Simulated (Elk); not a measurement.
A self-consistent single point of RhCl₃ (C2/m, 8 atoms in the cell) with Elk.

Method of the run: LDA (PW92), all-electron FP-LAPW, Elk's shipped species files, LAPW+lo basis run with Elk 10.2.4.

The change in words: lattice scaled by 0.98. Reference geometry:
```
CELL_PARAMETERS angstrom
      3.00027    -5.19655     0.00000
      3.00027     5.19655     0.00000
     -1.95987     0.00000     5.88313
ATOMIC_POSITIONS crystal
  Rh 0.16664 0.83336 0.00000
  Rh 0.83336 0.16664 0.00000
  Cl 0.92422 0.57280 0.22317
  Cl 0.07578 0.42720 0.77683
  Cl 0.42720 0.07578 0.77683
  Cl 0.57280 0.92422 0.22317
  Cl 0.77831 0.77831 0.77618
  Cl 0.22169 0.22169 0.22382
```

Reference input (self-consistent single point, DFT, LDA (PW92), all-electron FP-LAPW, Elk's shipped species files, LAPW+lo basis): xctype = 3; rgkmax = 7.5; stype = 0; swidth = 0.0001 Ha; ngridk = 4 4 3; gmaxvr = 14 1/bohr; nxoapwlo = 1. This run's input differs from it in these lines:

```diff
@@ -25,5 +25,5 @@
 avec
-    3.0002750000   -5.1965500000    0.0000000000
-    3.0002750000    5.1965500000    0.0000000000
-   -1.9598730000    0.0000000000    5.8831260000
+    2.9402700000   -5.0926190000    0.0000000000
+    2.9402700000    5.0926190000    0.0000000000
+   -1.9206760000    0.0000000000    5.7654630000
```

The program printed (abridged):

```
│ Self-consistent loop started │
│ Loop number : 1 │
 total energy                :     -12311.4368311
│ Loop number : 2 │
 total energy                :     -12312.7171318
RMS change in Kohn-Sham potential (target) :   0.2071284991     (  0.1000000000E-05)
Absolute change in total energy (target)   :    1.280300731     (  0.1000000000E-03)
│ Loop number : 3 │
 total energy                :     -12315.9444493
RMS change in Kohn-Sham potential (target) :   0.1738303492     (  0.1000000000E-05)
Absolute change in total energy (target)   :    3.547392623     (  0.1000000000E-03)
│ Loop number : 4 │
   [... lines left out ...]
Absolute change in total energy (target)   :   0.5595762523E-03 (  0.1000000000E-03)
│ Loop number : 16 │
 total energy                :     -12322.8011295
RMS change in Kohn-Sham potential (target) :   0.1959851371E-07 (  0.1000000000E-05)
Absolute change in total energy (target)   :   0.1612382239E-03 (  0.1000000000E-03)
│ Loop number : 17 │
 total energy                :     -12322.8011283
RMS change in Kohn-Sham potential (target) :   0.8163271265E-08 (  0.1000000000E-05)
Absolute change in total energy (target)   :   0.3908892540E-04 (  0.1000000000E-03)
Convergence targets achieved

│ Loop number : 18 │

Energies :
 Fermi                       :     0.120509756986
 total energy                :     -12322.8011280

Density of states at Fermi energy :   0.8477841842E-05
 (states/Hartree/unit cell)

Estimated indirect band gap :   0.5585847098E-01
 from k-point      7 to k-point     16
Estimated direct band gap   :   0.5748022380E-01
 at k-point      7

Charges :
 core                        :    116.0000000
 valence                     :    76.00000000
 interstitial                :    15.64923597
 muffin-tins (core leakage)
  species :    1 (Rh)
   atom    1                 :    43.35967479     (  0.1429067993E-06)
   atom    2                 :    43.35967479     (  0.1429067993E-06)
  species :    2 (Cl)
   atom    1                 :    14.93874823     (  0.8606135536E-04)
   [... lines left out ...]
   atom    4                 :    14.93874823     (  0.8606135536E-04)
   atom    5                 :    14.93821076     (  0.8605613793E-04)
   atom    6                 :    14.93821076     (  0.8605613793E-04)
 total in muffin-tins        :    176.3507640
 total calculated charge     :    191.9819544
 total charge                :    192.0000000
 error                       :   0.1804556899E-01

│ Self-consistent loop stopped │
```

The run converged in 18 iterations. The count includes the last loop, which Elk runs after its targets are met. Against the reference run the gap on the mesh goes from 1.384 to 1.520 eV.

The starting cell comes from a database of computed structures (which also holds hypothetical and non-ambient phases and stackings), without a prior relaxation at this level. For this run, on top of that: lattice scaled by 0.98. Values depend on the basis (sphere radii, cutoffs, local orbitals), which need not be converged.

Cost on one core of a shared machine: roughly 7 min.
